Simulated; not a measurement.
Consider HfS2 in the CdI2 type structure (space group P-3m1, No. 164; a = 3.606 Å, c = 5.768 Å; layered, stacked along the Cartesian z axis). Axes: x lies along a and z along c of the hexagonal cell.

Level of theory: Kohn–Sham DFT with the PBE-D3(BJ) functional, run with PAW and 420 eV plane waves, no spin-orbit coupling.

Strains are applied to the cell and any free atomic positions relax.

One change was made to it. Results:

```csv
quantity,base,after
largest internal atomic displacement,–,0.022 Å
"pressure (mean of the normal stresses, compression positive)",0.00 GPa,1.60 GPa
band gap,0.85 eV,0.69 eV
```

Task: Name the change that was made.
A. uniaxial strain ε_xx = −2.00 %
B. uniaxial strain ε_xx = −2.50 %
C. uniaxial strain ε_xx = −3.00 %
D. uniaxial strain ε_xx = +3.00 %
E. uniaxial strain ε_xx = +2.50 %

Result: B, uniaxial strain ε_xx = −2.50 %. For comparison, the pressure in the other runs: uniaxial strain ε_xx = +3.00 % gives -1.65 GPa; uniaxial strain ε_xx = −3.00 % gives 1.95 GPa; uniaxial strain ε_xx = −2.00 % gives 1.26 GPa; uniaxial strain ε_xx = +2.50 % gives -1.39 GPa.

With Hf present, leaving out spin-orbit coupling can change the band edges. Stability against distortions was not tested.
